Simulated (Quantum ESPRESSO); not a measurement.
A working Quantum ESPRESSO input for ZnSnO2 (P-1, 16 atoms in the cell) (DFT, PBEsol, plane waves, PSlibrary PAW (PBE) pseudopotentials):

```fortran
&CONTROL
  calculation = 'scf',
  outdir = './out',
  pseudo_dir = './',
  tprnfor = .true.,
  tstress = .true.,
/
&SYSTEM
  ibrav = 0,
  nat = 16,
  ntyp = 3,
  ecutwfc = 55,
  ecutrho = 330,
  occupations = 'fixed',
  nbnd = 84,
  input_dft = 'pbesol',
/
&ELECTRONS
  conv_thr = 1.0d-9,
  mixing_beta = 0.3,
/
ATOMIC_SPECIES
Zn    65.3800  Zn.pbe-dn-kjpaw_psl.1.0.0.UPF
Sn   118.7100  Sn.pbe-dn-kjpaw_psl.1.0.0.UPF
O     15.9990  O.pbe-n-kjpaw_psl.0.1.UPF
CELL_PARAMETERS {angstrom}
   3.37422000     0.00000000     0.00000000
   0.71758700     8.35110700     0.00000000
   1.47442200     0.25872400     9.15152700
ATOMIC_POSITIONS {crystal}
Zn    0.11529000    0.52819000    0.28924000
Zn    0.88471000    0.47181000    0.71076000
Zn    0.70766000    0.26181000    0.09305000
Zn    0.29234000    0.73819000    0.90695000
Sn    0.35128000    0.78731000    0.54971000
Sn    0.64872000    0.21269000    0.45029000
Sn    0.64152000    0.87303000    0.16438000
Sn    0.35848000    0.12697000    0.83562000
O     0.08188000    0.33452000    0.53776000
O     0.91812000    0.66548000    0.46224000
O     0.75721000    0.86683000    0.93130000
O     0.24279000    0.13317000    0.06870000
O     0.34890000    0.60529000    0.73278000
O     0.65110000    0.39471000    0.26722000
O     0.20882000    0.69991000    0.13014000
O     0.79118000    0.30009000    0.86986000
K_POINTS {automatic}
5 2 2  0 0 0
```

The run converged in 15 iterations: free energy E − TS -41359.0219 eV; top of the valence band (on the code's own zero) 7.22 eV; gap on the k-point mesh 1.56 eV; pressure -5.36 GPa; largest force (vector length) 0.295 eV/Å. Each of these slips is then made, one at a time:

(1)
```diff
-  ecutwfc = 55,
-  ecutrho = 330,
+  ecutwfc = 8,
+  ecutrho = 48,
```

(2)
```diff
   input_dft = 'pbesol',
-/
 &ELECTRONS
```

Question: Predict the outcome of each change.

Answer: 
(1) A basis or grid far too coarse for these potentials. The run converged in 34 iterations without an error; against the sound input the free energy rises by 284 eV/atom, the pressure goes from -5.36 to -1007 GPa and the largest force goes from 0.295 to 10.29 eV/Å.

(2) A namelist without its closing slash. The program stopped before any SCF iteration.
```
Error in routine  read_namelists (1):
bad line in namelist &system: "&ELECTRONS" (error could be in the previous line)
```

The starting cell comes from a database of computed structures (which also holds hypothetical and non-ambient phases and stackings), without a prior relaxation at this level. In the base run, with a pressure of about -5 GPa the cell is away from its equilibrium volume at this level.

Left out of this page: 4 runs of the series outside the window shown, repeating another row's setting, or not comparable.
